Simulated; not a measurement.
## Rh: strain along the normal

Rh (fcc, Fm-3m, 14.068 Å³/atom at rest) under an equal strain ε in the (001) plane with the normal axis free, as in a coherent film. PBE in a plane-wave DFT program (PAW, default set), 420 eV, 29×29×29 Γ-centred mesh, Fermi-Dirac smearing 0.10 eV; ions are relaxed within the symmetry of each cell.

Here s stands for strain and y for normal strain.

```
strain (%)  normal strain (%)
----------  -----------------
-3.00                       ?
-1.50                    1.34
-1.00                    0.89
-0.50                    0.44
0.00                     0.00
0.50                    -0.44
1.00                    -0.88
1.50                    -1.32
```

### Question
Using a straight line, estimate the missing y at s = -3.00 from the other rows, showing the fit.

### Answer
Means: s 0, y 0.004. About the means, the sum of products is -6.2000 and the sum of squares of s is 7.0000; the slope is their ratio. Least squares gives y = 0.004 - 0.8857·s. Residuals (row less fit): 0.007, 0.000, -0.007, -0.004, -0.001, 0.002, 0.005; standard error 0.005 (degrees of freedom: 5). The slope, -0.89 ± 0.00, is the elastic response of the normal axis, −2C12/C11 for this plane. At the withheld row, y = 0.004 - 0.8857 × (-3.0) = 2.661%. The calculation gives 2.74%, 0.079% above the prediction (1.9 % of the range of y in the table). The row lies outside the fitted rows, so this is an extrapolation. The residuals are negative in the middle and positive at both ends: a slight curvature, about as small as the table's rounding, which grows away from the fitted rows.

One order more, fitted to all 13 runs of the series, follows each to about 0.01, so the miss is mostly the curvature of a smooth law. In a metal these values are sensitive to mesh and smearing; energies are taken to zero smearing, stresses follow the free energy. Rows are the converged runs of the series near zero and its far end; series whose fitted rows scatter by over a few per cent of the range, as at a crossing or softening among them, aren't shown in this form. Most that stay on the fit to the last digits aren't either.
